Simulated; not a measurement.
zinc blende CdSe, (001) cell, strained to CdSe +1.0% (CdSe held in this type, which need not be the stable form; held in plane at the lattice of CdSe strained by +1 %): strain +1.01 and +1.01 % in plane, -1.39 % along the normal after relaxing.

```xyz
4
Lattice="4.4255 0.0000 0.0000 0.0000 4.4255 0.0000 0.0000 0.0000 6.1098" Properties=species:S:1:pos:R:3 pbc="T T T"
Cd     0.0000     0.0000     0.0000
Se     2.2127     0.0000     1.5275
Cd     2.2127     2.2127     3.0549
Se     0.0000     2.2127     4.5824
```

Values marked by level come from PBE (plane waves to 420 eV, PAW); r2SCAN (plane waves to 500 eV, PAW); PBE with spin-orbit coupling (plane waves to 420 eV, PAW); HSE06 (plane waves to 420 eV, PAW); HSE06 with spin-orbit coupling (plane waves to 420 eV, PAW). Geometries and values that name no level are of the first. Values not marked SOC have no spin–orbit coupling; PBE gaps are too small against experiment. Its k-point mesh 7×7×5, Fermi–Dirac width 0.01 eV. HSE06 ran on meshes of its own (5×5×3, 4×4×3); its edges and gaps are taken over the mesh and over extra points off it, mostly where PBE has its edges.

All levels ran on one geometry.

```json
[
 {"level": "PBE", "mesh": "7×7×5", "gap (eV)": "0.44", "valence edge over the mean potential (eV)": "0.35", "conduction edge (eV)": "0.78"},
 {"level": "r2SCAN", "mesh": "7×7×5", "gap (eV)": "0.91", "valence edge over the mean potential (eV)": "0.05", "conduction edge (eV)": "0.96"},
 {"level": "HSE06", "mesh": "5×5×3", "gap (eV)": "?", "valence edge over the mean potential (eV)": "?", "conduction edge (eV)": "?"},
 {"level": "PBE+SOC", "mesh": "7×7×5", "gap (eV)": "0.34", "valence edge over the mean potential (eV)": "0.44", "conduction edge (eV)": "0.78"},
 {"level": "HSE06+SOC", "mesh": "4×4×3", "gap (eV)": "?", "valence edge over the mean potential (eV)": "?", "conduction edge (eV)": "?"}
]
```

Task: Complete the blanks.

Result: 
- HSE06, gap (eV): 1.35
- HSE06, valence edge over the mean potential (eV): -0.22
- HSE06, conduction edge (eV): 1.12
- HSE06+SOC, gap (eV): 1.23
- HSE06+SOC, valence edge over the mean potential (eV): -0.10
- HSE06+SOC, conduction edge (eV): 1.13
